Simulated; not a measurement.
Density of states of CsSnI3 (Pm-3m) above the conduction band minimum, PBEsol with spin-orbit coupling, rigid bands run with an electronic-structure code; cell volume 230.9 Å³.

```json
[
 {"energy from edge (eV)": "0.006", "10⁻³ states/eV/cell": "53.6"},
 {"energy from edge (eV)": "0.031", "10⁻³ states/eV/cell": "118"},
 {"energy from edge (eV)": "0.056", "10⁻³ states/eV/cell": "120"},
 {"energy from edge (eV)": "0.081", "10⁻³ states/eV/cell": "139"},
 {"energy from edge (eV)": "0.106", "10⁻³ states/eV/cell": "161"},
 {"energy from edge (eV)": "0.131", "10⁻³ states/eV/cell": "186"},
 {"energy from edge (eV)": "0.156", "10⁻³ states/eV/cell": "214"},
 {"energy from edge (eV)": "0.181", "10⁻³ states/eV/cell": "243"},
 {"energy from edge (eV)": "0.206", "10⁻³ states/eV/cell": "277"},
 {"energy from edge (eV)": "0.231", "10⁻³ states/eV/cell": "310"},
 {"energy from edge (eV)": "0.256", "10⁻³ states/eV/cell": "377"},
 {"energy from edge (eV)": "0.281", "10⁻³ states/eV/cell": "441"},
 {"energy from edge (eV)": "0.319", "10⁻³ states/eV/cell": "541"},
 {"energy from edge (eV)": "0.344", "10⁻³ states/eV/cell": "609"},
 {"energy from edge (eV)": "0.369", "10⁻³ states/eV/cell": "694"},
 {"energy from edge (eV)": "0.394", "10⁻³ states/eV/cell": "820"},
 {"energy from edge (eV)": "0.419", "10⁻³ states/eV/cell": "877"},
 {"energy from edge (eV)": "0.444", "10⁻³ states/eV/cell": "941"},
 {"energy from edge (eV)": "0.469", "10⁻³ states/eV/cell": "1010"},
 {"energy from edge (eV)": "0.494", "10⁻³ states/eV/cell": "1080"},
 {"energy from edge (eV)": "0.519", "10⁻³ states/eV/cell": "1150"},
 {"energy from edge (eV)": "0.544", "10⁻³ states/eV/cell": "1230"},
 {"energy from edge (eV)": "0.569", "10⁻³ states/eV/cell": "1310"},
 {"energy from edge (eV)": "0.594", "10⁻³ states/eV/cell": "1400"}
]
```

### Question
What effective density of states at 300 K does this give (∫ g(E) exp(−E/k_BT) dE, both spins, divided by the cell's size)?

### Answer
1.1e19 cm⁻³, a density-of-states mass of 0.58 mₑ, valleys and band degeneracy included.

Geometry: cell and atoms relaxed with PBEsol.

CsSnI3 (Pm-3m): a high-temperature phase held by its symmetry.
